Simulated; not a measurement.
Band offsets of CdSe less InP at a (110) junction, both in the zinc blende type (CdSe held in this type, which need not be the stable form) on the lattice of InP, plain interfaces, from a 7/7 superlattice relaxed at PBE. Every level ran on that geometry; hybrids on coarser meshes.

Levels used, each named beside its values: PBE (plane waves to 420 eV, PAW); r2SCAN (plane waves to 500 eV, PAW); HSE06 (plane waves to 420 eV, PAW); HSE06 with spin-orbit coupling (plane waves to 420 eV, PAW). Geometries and values that name no level are of the first. Values not marked SOC have no spin–orbit coupling; PBE gaps are too small against experiment. Its k-point mesh 6×4×1, Fermi–Dirac width 0.01 eV. HSE06 ran on meshes of its own (5×4×5, 4×3×1, 4×3×4); its edges and gaps are taken over the mesh and over extra points off it, mostly where PBE has its edges.

```
level                     valence offset (eV)  conduction offset (eV)   alignment
------------------------  -------------------  ----------------------  ----------
PBE                                     -0.18                   -0.20     type II
r2SCAN                                  -0.24                   -0.22     type II
HSE06 edges, PBE line-up           (withheld)              (withheld)  (withheld)
HSE06                              (withheld)              (withheld)           –
HSE06+SOC                          (withheld)              (withheld)  (withheld)
```

Task: Some entries are withheld; supply them.

Result: 
- HSE06 edges, PBE line-up, valence offset (eV): -0.35
- HSE06 edges, PBE line-up, conduction offset (eV): -0.20
- HSE06 edges, PBE line-up, alignment: type II
- HSE06, valence offset (eV): -0.33
- HSE06, conduction offset (eV): -0.19
- HSE06+SOC, valence offset (eV): -0.26
- HSE06+SOC, conduction offset (eV): -0.20
- HSE06+SOC, alignment: type II

Against the last row, PBE's valence offset differs by +0.08 eV and its conduction offset by 0.00 eV (PBE less that row).
